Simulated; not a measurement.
A structure of Ru 15R (hcchc) (a stacking that need not occur in nature) off equilibrium:

```xyz
15
Lattice="2.6953 0.0000 0.0000 -1.3477 2.3342 0.0000 0.0000 0.0000 33.0111" Properties=species:S:1:pos:R:3 pbc="T T T"
Ru     0.0000     0.0000     0.0000
Ru     0.0000     3.1123     2.2007
Ru     0.0000     1.5562     4.4015
Ru     0.0000     0.0000     6.6022
Ru     0.0000     1.5562     8.8029
Ru     0.0000     3.1123    11.0037
Ru     0.0000     1.5562    13.2044
Ru     0.0000     0.0000    15.4052
Ru     0.0000     3.1123    17.6059
Ru     0.0000     0.0000    19.8066
Ru     0.0000     1.5562    22.0074
Ru     0.0000     0.0000    24.2081
Ru     0.0000     3.1123    26.4088
Ru     0.0000     1.5562    28.6096
Ru     0.0000     3.1123    30.8103
```

These are PBE (plane waves to 420 eV, PAW) values and carry that method's errors. Scalar-relativistic, without spin–orbit coupling; the runs are not spin-polarised. Its k-point mesh 27×27×3, Fermi–Dirac width 0.1 eV.

### Question
What forces act on the atoms (eV/Å, in the order given), and what is the pressure?

### Answer
```json
[
 {"atom": "Ru1", "Fx": "0.000", "Fy": "0.000", "Fz": "0.137"},
 {"atom": "Ru2", "Fx": "0.000", "Fy": "0.000", "Fz": "-0.562"},
 {"atom": "Ru3", "Fx": "0.000", "Fy": "0.000", "Fz": "0.562"},
 {"atom": "Ru4", "Fx": "0.000", "Fy": "0.000", "Fz": "-0.137"},
 {"atom": "Ru5", "Fx": "0.000", "Fy": "0.000", "Fz": "0.000"},
 {"atom": "Ru6", "Fx": "0.000", "Fy": "0.000", "Fz": "0.137"},
 {"atom": "Ru7", "Fx": "0.000", "Fy": "0.000", "Fz": "-0.562"},
 {"atom": "Ru8", "Fx": "0.000", "Fy": "0.000", "Fz": "0.562"},
 {"atom": "Ru9", "Fx": "0.000", "Fy": "0.000", "Fz": "-0.137"},
 {"atom": "Ru10", "Fx": "0.000", "Fy": "0.000", "Fz": "0.000"},
 {"atom": "Ru11", "Fx": "0.000", "Fy": "0.000", "Fz": "0.137"},
 {"atom": "Ru12", "Fx": "0.000", "Fy": "0.000", "Fz": "-0.562"},
 {"atom": "Ru13", "Fx": "0.000", "Fy": "0.000", "Fz": "0.562"},
 {"atom": "Ru14", "Fx": "0.000", "Fy": "0.000", "Fz": "-0.137"},
 {"atom": "Ru15", "Fx": "0.000", "Fy": "0.000", "Fz": "0.000"}
]
```

Pressure: -0.29 GPa.
